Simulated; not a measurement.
The parent structure is MoSe₂ in the 2H-MoS2 type structure (space group P6_3/mmc, No. 194; layered, stacked along the Cartesian z axis).

```yaml
crystal:
  lattice:
    - [3.27700, 0.00000, 0.00000]
    - [-1.63850, 2.83796, 0.00000]
    - [0.00000, 0.00000, 12.73101]
  atoms:
    - { symbol: Mo, position: [0.33333, 0.66667, 0.25000] }
    - { symbol: Mo, position: [0.66667, 0.33333, 0.75000] }
    - { symbol: Se, position: [0.33333, 0.66667, 0.61852] }
    - { symbol: Se, position: [0.66667, 0.33333, 0.11852] }
    - { symbol: Se, position: [0.66667, 0.33333, 0.38148] }
    - { symbol: Se, position: [0.33333, 0.66667, 0.88148] }
```

Cartesian axes are those of the cell as printed.

Method: PBE-D3(BJ)/PAW, no spin-orbit coupling, earlier PAW set.

Strains are applied to the cell and any free atomic positions relax.

One change was made to it. Results:

The largest internal atomic displacement amounts to 0.054 Å; the band gap grows by 0.04 eV (0.74 eV → 0.78 eV); the valence-band top at Γ (three highest levels, from the VBM) changes from 0.00, -0.68, -1.19 eV to 0.00, -0.70, -1.11 eV; the smallest direct gap shrinks by 0.07 eV to 1.39 eV.

Task: Which change produced these results?
A) strain tensor (xx, yy, zz, yz, xz, xy) = (−0.41, −0.85, −0.51, +0.58, +1.64, −0.64) %
B) uniaxial strain ε_zz = +1.13 %
C) strain tensor (xx, yy, zz, yz, xz, xy) = (+1.04, +0.63, +0.43, −1.22, +0.21, −0.57) %

Result: C, strain tensor (xx, yy, zz, yz, xz, xy) = (+1.04, +0.63, +0.43, −1.22, +0.21, −0.57) %. For comparison, the valence-band top at Γ in the other runs: strain tensor (xx, yy, zz, yz, xz, xy) = (−0.41, −0.85, −0.51, +0.58, +1.64, −0.64) % gives 0.00, -0.66, -1.27 eV; uniaxial strain ε_zz = +1.13 % gives 0.00, -0.75, -1.14 eV.

Whether these cells are dynamically stable was not tested.
